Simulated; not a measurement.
Take BeS in the zinc blende structure (space group F-43m, No. 216) as the base.

```
BeS
1.0
    0.00000     2.43806     2.43806
    2.43806     0.00000     2.43806
    2.43806     2.43806     0.00000
Be S
1 1
Direct
  0.00000   0.00000   0.00000
  0.25000   0.25000   0.25000
```

Cartesian axes are those of the cell as printed.

Level of theory: PBE (plane waves to 420 eV, PAW, no spin-orbit coupling).

Before the change:

- Valence-band top at Γ = 0.00, 0.00, 0.00 eV
- Smallest direct gap = 5.61 eV
- Shortest interatomic distance = 2.111 Å

Now apply this change: uniaxial strain ε_zz = +1.50 %, all other strain components held at zero, atoms relaxed at fixed cell.

Question: Predict the new stress, valence-band top at Γ, smallest direct gap and shortest interatomic distance.

Answer: The stress (xx, yy, zz, yz, xz, xy; compression positive) amounts to (-0.86, -0.86, -2.32, 0.00, 0.00, 0.00) GPa; the valence-band top at Γ (three highest levels, from the VBM) becomes 0.00, 0.00, -0.08 eV (base: 0.00, 0.00, 0.00 eV); the smallest direct gap shrinks by 0.08 eV (5.61 eV → 5.53 eV); the shortest interatomic distance grows by 0.011 Å, from 2.111 Å to 2.122 Å.

No phonon test of stability was made.

The program is a code for electronic structure.
